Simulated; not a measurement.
## SiS2, response to strain

The reference is SiS₂ (space group Ibam, No. 72; a = 6.366 Å, b = 11.113 Å, c = 5.593 Å; made of chains). Axes: x, y, z lie along a, b, c of the conventional cell.

Strains are applied to the cell and any free atomic positions relax; under biaxial strain the out-of-plane vector relaxes too.

Level of theory: PBE (PAW, no SOC).

Candidates:
(a) isotropic strain −0.92 %
(b) isotropic strain −5.00 %
(c) uniaxial strain ε_xx = +4.05 %
(d) uniaxial strain ε_xx = +1.06 %
(e) biaxial strain −3.36 %, plane normal [001], relaxed out of plane

Before the change:

| Quantity | Value |
|---|---|
| Band gap | 3.10 eV |

### Question
Order them by band gap, highest first.

### Answer
(c) uniaxial strain ε_xx = +4.05 % (3.14 eV), (d) uniaxial strain ε_xx = +1.06 % (3.11 eV), (a) isotropic strain −0.92 % (3.06 eV), (e) biaxial strain −3.36 %, plane normal [001], relaxed out of plane (3.03 eV), (b) isotropic strain −5.00 % (2.89 eV)

A biaxial case was relaxed in a doubled cell and then solved in the primitive one. Whether these cells are dynamically stable was not tested. No dispersion term is included, though the crystal is made of layers, chains or molecules, so its spacings can come out too wide.
